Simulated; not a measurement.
PBE against r2SCAN: V, V → Ti

The parent structure is V in the bcc (W type) structure (space group Im-3m, No. 229; a = 2.997 Å).

(Cell as relaxed with PBE.)

Levels (PAW, earlier PAW set): PBE (420 eV, no spin-orbit coupling); r2SCAN (500 eV, no SOC).

Each level relaxes its own structure.

```tsv
base	PBE	r2SCAN
volume per atom	13.46 Å³	13.30 Å³
lattice parameter a	2.997 Å	2.985 Å
band gap	zero	zero
```

Modification: every V is replaced by Ti; the structure is relaxed again.

| quantity | PBE | r2SCAN |
|---|---|---|
| band gap | zero | ___ |
| lattice parameter a | 3.256 Å | ___ |

### Question
Predict the r2SCAN column.

### Answer

- band gap, r2SCAN: zero
- lattice parameter a, r2SCAN: 3.253 Å

PBE's lattice parameter a lies 0.003 Å above r2SCAN's (0.1 %); the two agree on the band gap. Neither level is exact; r2SCAN is the comparison here, not a measurement.

Whether these cells are dynamically stable was not tested. Starting moments died away, wholly or in part, for the base; another magnetic solution may exist. All final runs are without spin polarisation. This is not the structure that Ti has at room temperature and ambient pressure.
